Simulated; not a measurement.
Start of a relaxation of wurtzite AlN strained to wurtzite GaN (strained as in a stack):

```
CELL_PARAMETERS angstrom
      3.21848     0.00000     0.00000
     -1.60924     2.78728     0.00000
      0.00000     0.00000     4.94746
ATOMIC_POSITIONS crystal
  Al 0.66667 0.33333 0.49723
  Al 0.33333 0.66667 0.99723
  N  0.66667 0.33333 0.87877
  N  0.33333 0.66667 0.37877
```

Calculation: PBE (plane waves to 420 eV, PAW). No spin–orbit coupling. Its k-point mesh 10×10×6, Fermi–Dirac width 0.01 eV.

Held fixed: cell quantities a, b, gamma; free forces relaxed under 0.02 eV/Å.

**Question.** What does it relax into, and how much energy is released?

**Answer.** The energy falls by 0.015 eV, and the end has space group P6_3mc, which the start had and the run cannot lower.

```
CELL_PARAMETERS angstrom
      3.21848     0.00000     0.00000
     -1.60924     2.78728     0.00000
      0.00000     0.00000     4.93373
ATOMIC_POSITIONS crystal
  Al 0.66667 0.33333 0.49333
  Al 0.33333 0.66667 0.99333
  N  0.66667 0.33333 0.88267
  N  0.33333 0.66667 0.38267
```
